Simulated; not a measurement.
Starting structure for the (11-22) surface of wurtzite CdS in its 1x1 cell (cut with top plane 2 Cd, bottom plane 2 S), relaxed from an ideal cut (the real face may reconstruct), with unlike faces, outermost plane spacing 0.44 Å in the ideal cut.

```yaml
crystal:
  lattice:
    - [7.26824, 0.00000, 0.00000]
    - [0.00000, 8.01522, 0.00000]
    - [0.00000, 0.00000, 27.50000]
  atoms:
    - { symbol: S, position: [0.16667, 0.22689, 0.29696] }
    - { symbol: S, position: [0.33333, 0.72689, 0.29696] }
    - { symbol: Cd, position: [0.66667, 0.63722, 0.31302] }
    - { symbol: Cd, position: [0.83333, 0.13722, 0.31302] }
    - { symbol: S, position: [0.66667, 0.36394, 0.36196] }
    - { symbol: S, position: [0.83333, 0.86394, 0.36196] }
    - { symbol: Cd, position: [0.16667, 0.77427, 0.37802] }
    - { symbol: Cd, position: [0.33333, 0.27427, 0.37802] }
    - { symbol: S, position: [0.16667, 0.50099, 0.42697] }
    - { symbol: S, position: [0.33333, 0.00099, 0.42697] }
    - { symbol: Cd, position: [0.66667, 0.91132, 0.44303] }
    - { symbol: Cd, position: [0.83333, 0.41132, 0.44303] }
    - { symbol: S, position: [0.66667, 0.63804, 0.49197] }
    - { symbol: S, position: [0.83333, 0.13804, 0.49197] }
    - { symbol: Cd, position: [0.16667, 0.04837, 0.50803] }
    - { symbol: Cd, position: [0.33333, 0.54837, 0.50803] }
    - { symbol: S, position: [0.16667, 0.77509, 0.55697] }
    - { symbol: S, position: [0.33333, 0.27509, 0.55697] }
    - { symbol: Cd, position: [0.66667, 0.18542, 0.57303] }
    - { symbol: Cd, position: [0.83333, 0.68542, 0.57303] }
    - { symbol: S, position: [0.66667, 0.91213, 0.62198] }
    - { symbol: S, position: [0.83333, 0.41213, 0.62198] }
    - { symbol: Cd, position: [0.16667, 0.32247, 0.63804] }
    - { symbol: Cd, position: [0.33333, 0.82247, 0.63804] }
    - { symbol: S, position: [0.16667, 0.04918, 0.68698] }
    - { symbol: S, position: [0.33333, 0.54918, 0.68698] }
    - { symbol: Cd, position: [0.66667, 0.45952, 0.70304] }
    - { symbol: Cd, position: [0.83333, 0.95952, 0.70304] }
```

All values below come from PBE (plane waves to 420 eV, PAW).

Slab: 28 atoms, Cd14S14, 11.2 Å thick at the start; k 4x3x1, smearing 0.025 eV, dipole-corrected; all atoms relaxed; held to the start's symmetry, so lower structures may exist; no spin, no spin-orbit, no U.

Q: Which atoms move most when this structure relaxes, how far, and what energy is gained?

A: the energy falls by 2.81 eV; 8 Cd–S bonds formed; 4 Cd–S bonds broke; S ended outermost. The whole thin slab rearranges, its inner layers too, so these moves and this energy belong to the thin film and not to the surface of a thick crystal. Moves over a fifth of the largest (Å, atoms counted from 1):

| atom | Δx | Δy | Δz |
|---|---|---|---|
| S1 | 0.18 | -1.07 | 0.02 |
| S2 | -0.18 | -1.07 | 0.02 |
| Cd27 | -0.25 | 0.51 | -0.87 |
| Cd28 | 0.25 | 0.51 | -0.87 |
| Cd11 | -0.15 | 0.95 | -0.37 |
| Cd12 | 0.15 | 0.95 | -0.37 |
| Cd19 | 0.13 | 0.85 | -0.51 |
| Cd20 | -0.13 | 0.85 | -0.51 |
| S21 | -0.08 | -0.72 | 0.40 |
| S22 | 0.08 | -0.72 | 0.40 |
| Cd7 | 0.22 | 0.36 | -0.59 |
| Cd8 | -0.22 | 0.36 | -0.59 |
| S13 | -0.01 | -0.58 | 0.35 |
| S14 | 0.01 | -0.58 | 0.35 |
| Cd3 | -0.47 | 0.15 | 0.45 |
| Cd4 | 0.47 | 0.15 | 0.45 |
| Cd23 | 0.33 | -0.15 | 0.33 |
| Cd24 | -0.33 | -0.15 | 0.33 |
| S25 | 0.11 | -0.07 | 0.41 |
| S26 | -0.11 | -0.07 | 0.41 |
| S5 | 0.06 | -0.31 | 0.27 |
| S6 | -0.06 | -0.31 | 0.27 |
| S9 | 0.18 | 0.23 | -0.09 |
| S10 | -0.18 | 0.23 | -0.09 |
| Cd15 | 0.23 | -0.10 | 0.05 |
| Cd16 | -0.23 | -0.10 | 0.05 |

Path of the relaxation:

```csv
step,E − E_final (eV)
1,2.813
7,0.724
13,0.687
19,0.528
26,0.129
32,0.098
38,0.025
44,0.000
```
